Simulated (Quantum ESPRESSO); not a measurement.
Quantum ESPRESSO run on LaSe₂ (P2_1/c, 12 atoms in the cell): self-consistent single point.

Level of theory: PBEsol, PseudoDojo fully relativistic norm-conserving (PBESOL) pseudopotentials (plane waves; Quantum ESPRESSO). Spin–orbit coupling is off: the input sets neither `noncolin` nor `lspinorb`, so the fully relativistic files are used in their scalar-relativistic average.

```
CELL_PARAMETERS angstrom
      4.54760     0.00000     0.00000
      0.00000     8.41531     0.00000
     -2.95844     0.00000     9.04029
ATOMIC_POSITIONS crystal
  La 0.61917 0.77170 0.90596
  La 0.38083 0.22830 0.09404
  La 0.38083 0.27170 0.59404
  La 0.61917 0.72830 0.40596
  Se 0.07079 0.51230 0.88337
  Se 0.92921 0.48770 0.11663
  Se 0.92921 0.01230 0.61663
  Se 0.07079 0.98770 0.38337
  Se 0.28649 0.62577 0.61096
  Se 0.71351 0.37423 0.38904
  Se 0.71351 0.12577 0.88904
  Se 0.28649 0.87423 0.11096
```

Reference input (self-consistent single point, DFT, PBEsol, plane waves, GBRV 1.5 ultrasoft (PBESOL) pseudopotentials): ecutwfc = 40 Ry; ecutrho = 200 Ry; occupations = smearing; smearing = fermi-dirac; degauss = 0.000734986 Ry; potentials = {La: la_pbesol_v1.uspp.F.UPF, Se: se_pbesol_v1.uspp.F.UPF}; K_POINTS = automatic 4 2 2 0 0 0; conv_thr = 1e-10 Ry; mixing_beta = 0.7. This run's input differs from it in these lines:

```diff
@@ -16,4 +16,3 @@
   ntyp = 2,
-  ecutwfc = 40,
-  ecutrho = 200,
+  ecutwfc = 110,
   occupations = 'smearing',
@@ -27,4 +26,4 @@
 ATOMIC_SPECIES
-La   138.9055  la_pbesol_v1.uspp.F.UPF
-Se    78.9710  se_pbesol_v1.uspp.F.UPF
+La   138.9055  La.upf
+Se    78.9710  Se.upf
 ATOMIC_POSITIONS crystal
```

Log, with long lists cut:

```
     Self-consistent Calculation

     iteration #  1     ecut=   110.00 Ry     beta= 0.70

     Threshold (ethr) on eigenvalues was too large:
     Diagonalizing with lowered threshold

     c_bands:  1 eigenvalues not converged
     c_bands:  1 eigenvalues not converged
     c_bands:  1 eigenvalues not converged
     c_bands:  2 eigenvalues not converged

     total energy              =   -2219.77588231 Ry
     estimated scf accuracy    <       0.33443477 Ry

     iteration #  2     ecut=   110.00 Ry     beta= 0.70

     total energy              =   -2219.81027284 Ry
     estimated scf accuracy    <       0.21013275 Ry

     iteration #  3     ecut=   110.00 Ry     beta= 0.70

     total energy              =   -2219.87252345 Ry
     estimated scf accuracy    <       0.02086888 Ry

   [... 8 blocks of this kind left out ...]

     iteration # 12     ecut=   110.00 Ry     beta= 0.70

     total energy              =   -2219.88274245 Ry
     estimated scf accuracy    <          3.4E-10 Ry

     iteration # 13     ecut=   110.00 Ry     beta= 0.70
     End of self-consistent calculation

     the Fermi energy is     9.3829 ev

!    total energy              =   -2219.88274245 Ry
     estimated scf accuracy    <          5.3E-11 Ry
     smearing contrib. (-TS)   =       0.00000000 Ry
     internal energy E=F+TS    =   -2219.88274245 Ry

     convergence has been achieved in  13 iterations

     Forces acting on atoms (cartesian axes, Ry/au):

     atom    1 type  1   force =    -0.00097930   -0.00144283    0.00196552
     atom    2 type  1   force =     0.00097930    0.00144283   -0.00196552
     atom    3 type  1   force =     0.00097930   -0.00144283   -0.00196552
     atom    4 type  1   force =    -0.00097930    0.00144283    0.00196552
     atom    5 type  2   force =    -0.00154115    0.00216913    0.00392290
   [... lines left out ...]

     Total force =     0.010953     Total SCF correction =     0.000025

          total   stress  (Ry/bohr**3)                   (kbar)     P=      -27.69
  -0.00018500   0.00000000   0.00000873          -27.21        0.00        1.28
   0.00000000  -0.00019007   0.00000000            0.00      -27.96        0.00
   0.00000873   0.00000000  -0.00018966            1.28        0.00      -27.90

   JOB DONE.
```

The run converged in 13 iterations. Against the reference run the pressure hardly changes (-2.71 to -2.77 GPa), the largest force moves little (0.124 to 0.122 eV/Å) and the gap on the mesh hardly changes (1.385 to 1.378 eV). The full log also holds: “c_bands:  5 eigenvalues not converged”. The full log also holds: “c_bands:  3 eigenvalues not converged”.

The starting cell comes from a database of computed structures (which also holds hypothetical and non-ambient phases and stackings), without a prior relaxation at this level.

Cost on one core of a shared machine: roughly 60 min.
